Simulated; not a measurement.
TMI on Si(100)-2x1:H with two OH

The slab is Si(100) 2x1 dimer surface, one row of 4 dimers, 5 layers, bottom layer H-capped and fixed, every top atom capped by H; cell 7.7 x 15.3 Å; two neighbouring H replaced by OH; about 5 Å thick over the host's atoms, 24 atoms held; the lower dihydride is canted and the layers over it are shifted sideways by a few tenths of an Å, alike in all states. Method: PBE-D3(BJ) (plane waves to 420 eV, PAW). Sampling: 2x1x1 k points. The slab states were run without spin polarisation. No spin-orbit coupling. Slab thickness, cell and mesh are as stated and are not converged limits. Each barrier is the saddle point's height over the relaxed start (climbing-image NEB, finished by a saddle search where needed); no vibrational corrections are included. The saddle order is not shown. The ends were relaxed from one prepared geometry each.

1. The surface fragment of TMI exchanges a second ligand with a neighbouring O-H group, starting from the surface left by an earlier step (TMI exchanges a ligand with a surface O-H group and alkane forms), after CH4 has left: barrier 0.98 eV forward and 1.12 eV back, reaction energy -0.14 eV (the top comes from a saddle search started at the highest image of an unfinished band). Moving CH4 into the gas changes the energy by +0.20 eV.
2. H2O attacks the fragment of TMI (once exchanged) and alkane forms, starting from the surface left by an earlier step (TMI exchanges a ligand with a surface O-H group and alkane forms), after CH4 has left: the path holds the step and a further gradual relaxation: its top lies 0.99 eV over the relaxed start, the energy is near +0.02 eV before the rise and -0.10 eV after the fall, and the fully relaxed end lies at -0.43 eV. The reagent first adsorbs with -0.27 eV. Moving CH4 into the gas changes the energy by +0.18 eV.
3. H2O attacks the fragment of TMI (twice exchanged) and alkane forms, starting from the surface left by an earlier step (the surface fragment of TMI exchanges a second ligand with a neighbouring O-H group), after CH4 has left: barrier 1.38 eV forward and 1.13 eV back, reaction energy +0.25 eV. The reagent first adsorbs with -0.72 eV.

Negative energies mean that energy is released. Adsorption energies are against the free molecule and the surface state that the step starts from.

The earlier step that steps 1 and 2 start from:
- TMI exchanges a ligand with a surface O-H group and alkane forms: barrier 0.58 eV forward and 1.61 eV back, reaction energy -1.03 eV. In the end state, In also leans on the oxygen of the second OH group (2.53 Å).

Here TMI is trimethylindium.
